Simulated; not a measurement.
## A computed series for ZnSiP2: response to strain

Consider ZnSiP2 in the chalcopyrite structure (space group I-42d, No. 122; a = 5.4185 Å, c = 10.5397 Å). Axes: x, y, z lie along a, b, c of the conventional cell.

Strains are applied to the cell and any free atomic positions relax; under biaxial strain the out-of-plane vector relaxes too.

Computed with DFT with PBE, PAW potentials and a 420 eV plane-wave cutoff, no spin-orbit coupling.

Notes on the quantities. in-plane stress: mean in-plane stress (compression positive); energy relative to the base: free energy F.

| case | in-plane stress | ratio −ε⊥/ε∥ | energy relative to the base |
|---|---|---|---|
| base | – | – | 0 meV/atom |
| biaxial strain +0.75 %, plane normal [001], relaxed out of plane | … | – | +0.9 meV/atom |
| biaxial strain +1.50 %, plane normal [001], relaxed out of plane | -1.9 GPa | … | … |
| biaxial strain +2.25 %, plane normal [001], relaxed out of plane | -2.8 GPa | 0.94 | +7.8 meV/atom |
| biaxial strain +3.00 %, plane normal [001], relaxed out of plane | -3.6 GPa | 0.94 | +14 meV/atom |

Q: Complete the table.

A: 
- biaxial strain +0.75 %, plane normal [001], relaxed out of plane, in-plane stress: -1.0 GPa
- biaxial strain +1.50 %, plane normal [001], relaxed out of plane, ratio −ε⊥/ε∥: 0.93
- biaxial strain +1.50 %, plane normal [001], relaxed out of plane, energy relative to the base: +3.5 meV/atom

Whether these cells are dynamically stable was not tested.
